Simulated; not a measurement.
A structure of Pb(Se,Te) alloy cell Pb8Se5Te3 (rock salt start) off equilibrium:

```
CELL_PARAMETERS angstrom
     -6.34215     6.34228     6.34426
      6.34215    -6.34252     6.34449
      6.34290     6.34326    -6.34450
ATOMIC_POSITIONS crystal
  Pb 0.00002 0.24026 0.74024
  Pb 0.99998 0.50974 0.50976
  Pb 0.99993 0.74946 0.27071
  Pb 0.24036 0.99998 0.74016
  Pb 0.00007 0.00054 0.97929
  Pb 0.26018 0.26045 0.52044
  Pb 0.26046 0.49986 0.26031
  Pb 0.48964 0.73996 0.72951
  Pb 0.23946 0.73898 0.97839
  Pb 0.51036 0.01004 0.52049
  Pb 0.51046 0.27052 0.25994
  Pb 0.73982 0.48955 0.72956
  Pb 0.48954 0.47948 0.99006
  Pb 0.75964 0.75002 0.50984
  Pb 0.76054 0.01102 0.27161
  Pb 0.73954 0.25014 0.98969
  Te 0.50261 0.74900 0.25357
  Te 0.49739 0.00100 0.99643
  Se 0.49810 0.24897 0.74913
  Se 0.75013 0.50095 0.25288
  Se 0.50190 0.50103 0.50087
  Te 0.74763 0.74650 0.99644
  Se 0.75014 0.99916 0.74730
  Te 0.00215 0.25344 0.25365
  Se 0.75199 0.25265 0.50261
  Te 0.99785 0.49656 0.99635
  Se 0.99833 0.74908 0.74541
  Te 0.25236 0.00350 0.25356
  Se 0.00167 0.00092 0.50459
  Se 0.24987 0.24905 0.99712
  Se 0.24801 0.49735 0.74739
  Se 0.24986 0.75084 0.50270
```

Method: PBE (plane waves to 420 eV, PAW). Scalar-relativistic, without spin–orbit coupling. Its k-point mesh 3×3×3, Fermi–Dirac width 0.01 eV.

Task: What forces act on the atoms (eV/Å, in the order given), and what is the pressure?

Result: 
```json
[
 {"atom": "Pb1", "Fx": "0.280", "Fy": "-0.007", "Fz": "0.005"},
 {"atom": "Pb2", "Fx": "-0.280", "Fy": "0.007", "Fz": "-0.005"},
 {"atom": "Pb3", "Fx": "-0.235", "Fy": "-0.243", "Fz": "0.246"},
 {"atom": "Pb4", "Fx": "-0.009", "Fy": "0.283", "Fz": "0.001"},
 {"atom": "Pb5", "Fx": "0.235", "Fy": "0.243", "Fz": "-0.246"},
 {"atom": "Pb6", "Fx": "-0.271", "Fy": "-0.262", "Fz": "0.003"},
 {"atom": "Pb7", "Fx": "-0.006", "Fy": "-0.251", "Fz": "-0.004"},
 {"atom": "Pb8", "Fx": "0.250", "Fy": "0.265", "Fz": "0.002"},
 {"atom": "Pb9", "Fx": "0.228", "Fy": "0.221", "Fz": "-0.004"},
 {"atom": "Pb10", "Fx": "-0.250", "Fy": "-0.265", "Fz": "-0.002"},
 {"atom": "Pb11", "Fx": "-0.259", "Fy": "0.001", "Fz": "-0.267"},
 {"atom": "Pb12", "Fx": "0.271", "Fy": "0.262", "Fz": "-0.003"},
 {"atom": "Pb13", "Fx": "0.259", "Fy": "-0.001", "Fz": "0.267"},
 {"atom": "Pb14", "Fx": "0.009", "Fy": "-0.283", "Fz": "-0.001"},
 {"atom": "Pb15", "Fx": "-0.228", "Fy": "-0.221", "Fz": "0.004"},
 {"atom": "Pb16", "Fx": "0.006", "Fy": "0.251", "Fz": "0.004"},
 {"atom": "Te17", "Fx": "0.002", "Fy": "-0.123", "Fz": "0.056"},
 {"atom": "Te18", "Fx": "-0.002", "Fy": "0.123", "Fz": "-0.056"},
 {"atom": "Se19", "Fx": "0.002", "Fy": "0.032", "Fz": "0.007"},
 {"atom": "Se20", "Fx": "-0.015", "Fy": "0.001", "Fz": "0.029"},
 {"atom": "Se21", "Fx": "-0.002", "Fy": "-0.032", "Fz": "-0.007"},
 {"atom": "Te22", "Fx": "0.068", "Fy": "0.027", "Fz": "0.036"},
 {"atom": "Se23", "Fx": "0.018", "Fy": "0.039", "Fz": "-0.009"},
 {"atom": "Te24", "Fx": "-0.079", "Fy": "-0.045", "Fz": "-0.061"},
 {"atom": "Se25", "Fx": "-0.060", "Fy": "-0.014", "Fz": "-0.007"},
 {"atom": "Te26", "Fx": "0.079", "Fy": "0.045", "Fz": "0.061"},
 {"atom": "Se27", "Fx": "0.071", "Fy": "0.095", "Fz": "-0.010"},
 {"atom": "Te28", "Fx": "-0.068", "Fy": "-0.027", "Fz": "-0.036"},
 {"atom": "Se29", "Fx": "-0.071", "Fy": "-0.095", "Fz": "0.010"},
 {"atom": "Se30", "Fx": "0.015", "Fy": "-0.001", "Fz": "-0.029"},
 {"atom": "Se31", "Fx": "0.060", "Fy": "0.014", "Fz": "0.007"},
 {"atom": "Se32", "Fx": "-0.018", "Fy": "-0.039", "Fz": "0.009"}
]
```

Pressure: 0.33 GPa.
